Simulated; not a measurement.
```yaml
crystal:
  lattice:
    - [6.26040, 0.00000, 0.00000]
    - [-3.13020, 5.42167, 0.00000]
    - [0.00000, 0.00000, 29.14612]
  atoms:
    - { symbol: Al, position: [0.16781, 0.33219, 0.00040] }
    - { symbol: Al, position: [0.16781, 0.83562, 0.00040] }
    - { symbol: Al, position: [0.66438, 0.33219, 0.00040] }
    - { symbol: Al, position: [0.66667, 0.83333, 0.00340] }
    - { symbol: N, position: [0.16773, 0.33227, 0.06656] }
    - { symbol: N, position: [0.16773, 0.83547, 0.06656] }
    - { symbol: N, position: [0.66453, 0.33227, 0.06656] }
    - { symbol: N, position: [0.66667, 0.83333, 0.06836] }
    - { symbol: Al, position: [0.33333, 0.16667, 0.08763] }
    - { symbol: Al, position: [0.33217, 0.66609, 0.08705] }
    - { symbol: Al, position: [0.83391, 0.16783, 0.08705] }
    - { symbol: Al, position: [0.83391, 0.66609, 0.08705] }
    - { symbol: N, position: [0.33333, 0.16667, 0.15320] }
    - { symbol: N, position: [0.33240, 0.66620, 0.15295] }
    - { symbol: N, position: [0.83380, 0.16760, 0.15295] }
    - { symbol: N, position: [0.83380, 0.66620, 0.15295] }
    - { symbol: Al, position: [0.16663, 0.33337, 0.17331] }
    - { symbol: Al, position: [0.16663, 0.83326, 0.17331] }
    - { symbol: Al, position: [0.66674, 0.33337, 0.17331] }
    - { symbol: Al, position: [0.66667, 0.83333, 0.17283] }
    - { symbol: N, position: [0.16688, 0.33312, 0.23908] }
    - { symbol: N, position: [0.16688, 0.83377, 0.23908] }
    - { symbol: N, position: [0.66623, 0.33312, 0.23908] }
    - { symbol: N, position: [0.66667, 0.83333, 0.23880] }
    - { symbol: Al, position: [0.33333, 0.16667, 0.25955] }
    - { symbol: Al, position: [0.33328, 0.66664, 0.25907] }
    - { symbol: Al, position: [0.83336, 0.16672, 0.25907] }
    - { symbol: Al, position: [0.83336, 0.66664, 0.25907] }
    - { symbol: N, position: [0.33333, 0.16667, 0.32572] }
    - { symbol: N, position: [0.33296, 0.66648, 0.32477] }
    - { symbol: N, position: [0.83352, 0.16704, 0.32477] }
    - { symbol: N, position: [0.83352, 0.66648, 0.32477] }
    - { symbol: Al, position: [0.16572, 0.33428, 0.34539] }
    - { symbol: Al, position: [0.16572, 0.83143, 0.34539] }
    - { symbol: Al, position: [0.66857, 0.33428, 0.34539] }
    - { symbol: Al, position: [0.66667, 0.83333, 0.34459] }
    - { symbol: N, position: [0.16506, 0.33494, 0.41143] }
    - { symbol: N, position: [0.16506, 0.83012, 0.41143] }
    - { symbol: N, position: [0.66988, 0.33494, 0.41143] }
    - { symbol: N, position: [0.66667, 0.83333, 0.40974] }
    - { symbol: Al, position: [0.33333, 0.16667, 0.42945] }
    - { symbol: Al, position: [0.33926, 0.66963, 0.43177] }
    - { symbol: Al, position: [0.83037, 0.16074, 0.43177] }
    - { symbol: Al, position: [0.83037, 0.66963, 0.43177] }
    - { symbol: N, position: [0.33333, 0.16667, 0.49376] }
    - { symbol: N, position: [0.36221, 0.68110, 0.49829] }
    - { symbol: N, position: [0.81890, 0.13779, 0.49829] }
    - { symbol: N, position: [0.81890, 0.68110, 0.49829] }
    - { symbol: Al, position: [0.17181, 0.32819, 0.51557] }
    - { symbol: Al, position: [0.17181, 0.84362, 0.51557] }
    - { symbol: Al, position: [0.65638, 0.32819, 0.51557] }
    - { symbol: B, position: [0.66667, 0.83333, 0.51672] }
    - { symbol: N, position: [0.18168, 0.31832, 0.58113] }
    - { symbol: N, position: [0.18168, 0.86335, 0.58113] }
    - { symbol: N, position: [0.63665, 0.31832, 0.58113] }
    - { symbol: N, position: [0.66667, 0.83333, 0.57032] }
    - { symbol: B, position: [0.33333, 0.16667, 0.59925] }
    - { symbol: Al, position: [0.34563, 0.67282, 0.59580] }
    - { symbol: Al, position: [0.82718, 0.15437, 0.59580] }
    - { symbol: Al, position: [0.82718, 0.67282, 0.59580] }
    - { symbol: N, position: [0.33333, 0.16667, 0.65228] }
    - { symbol: N, position: [0.36642, 0.68321, 0.66134] }
    - { symbol: N, position: [0.81679, 0.13358, 0.66134] }
    - { symbol: N, position: [0.81679, 0.68321, 0.66134] }
    - { symbol: Al, position: [0.17226, 0.32774, 0.67626] }
    - { symbol: Al, position: [0.17226, 0.84451, 0.67626] }
    - { symbol: Al, position: [0.65549, 0.32774, 0.67626] }
    - { symbol: B, position: [0.66667, 0.83333, 0.67991] }
    - { symbol: N, position: [0.18241, 0.31759, 0.74191] }
    - { symbol: N, position: [0.18241, 0.86481, 0.74191] }
    - { symbol: N, position: [0.63519, 0.31759, 0.74191] }
    - { symbol: N, position: [0.66667, 0.83333, 0.73307] }
    - { symbol: B, position: [0.33333, 0.16667, 0.76019] }
    - { symbol: Al, position: [0.34483, 0.67242, 0.75716] }
    - { symbol: Al, position: [0.82758, 0.15517, 0.75716] }
    - { symbol: Al, position: [0.82758, 0.67242, 0.75716] }
    - { symbol: N, position: [0.33333, 0.16667, 0.81308] }
    - { symbol: N, position: [0.36552, 0.68276, 0.82291] }
    - { symbol: N, position: [0.81724, 0.13448, 0.82291] }
    - { symbol: N, position: [0.81724, 0.68276, 0.82291] }
    - { symbol: Al, position: [0.17319, 0.32681, 0.83761] }
    - { symbol: Al, position: [0.17319, 0.84639, 0.83761] }
    - { symbol: Al, position: [0.65361, 0.32681, 0.83761] }
    - { symbol: B, position: [0.66667, 0.83333, 0.84155] }
    - { symbol: N, position: [0.18417, 0.31583, 0.90289] }
    - { symbol: N, position: [0.18417, 0.86834, 0.90289] }
    - { symbol: N, position: [0.63166, 0.31583, 0.90289] }
    - { symbol: N, position: [0.66667, 0.83333, 0.89505] }
    - { symbol: B, position: [0.33333, 0.16667, 0.92239] }
    - { symbol: Al, position: [0.33924, 0.66962, 0.91760] }
    - { symbol: Al, position: [0.83038, 0.16076, 0.91760] }
    - { symbol: Al, position: [0.83038, 0.66962, 0.91760] }
    - { symbol: N, position: [0.33333, 0.16667, 0.97710] }
    - { symbol: N, position: [0.33655, 0.66828, 0.98270] }
    - { symbol: N, position: [0.83172, 0.16345, 0.98270] }
    - { symbol: N, position: [0.83172, 0.66828, 0.98270] }
```

Levels used, each named beside its values: PBE (plane waves to 420 eV, PAW); HSE06 (plane waves to 420 eV, PAW). Geometries and values that name no level are of the first. Spin–orbit coupling is left out; PBE gaps are too small against experiment. Its k-point mesh 5×5×1, Fermi–Dirac width 0.01 eV. HSE06 ran on meshes of its own (9×9×4, 3×3×4); its edges and gaps are taken over the mesh and over extra points off it, mostly where PBE has its edges.

**Question.** This cell holds two materials in layers. Name them, and give its gap and band alignment.

**Answer.** A (0001) superlattice of 6 layers of AlN and 6 of B0.25Al0.75N (both in the wurtzite type), in-plane lattice that of AlN; the cell holds Al42N48B6 (the alloy is one fixed pattern in a 16-atom cell, repeated, and so ordered). Offsets are the edge of B0.25Al0.75N less that of AlN.
* **PBE gap of the superlattice over the mesh and listed points off it**: 2.96 eV
* **slope of the mean potential energy in AlN**: -2.2 MV/cm × e
* **slope of the mean potential energy in B0.25Al0.75N**: +2.4 MV/cm × e
* **valence offset, B0.25Al0.75N less AlN (PBE)**: +0.42 eV
* **conduction offset, B0.25Al0.75N less AlN (PBE)**: -0.86 eV
* **alignment (PBE)**: type I (straddling)
* **valence offset, B0.25Al0.75N less AlN (HSE06 edges on the PBE line-up)**: +0.45 eV
* **conduction offset, B0.25Al0.75N less AlN (HSE06 edges on the PBE line-up)**: -0.96 eV
* **alignment (HSE06 edges on the PBE line-up)**: type I (straddling)
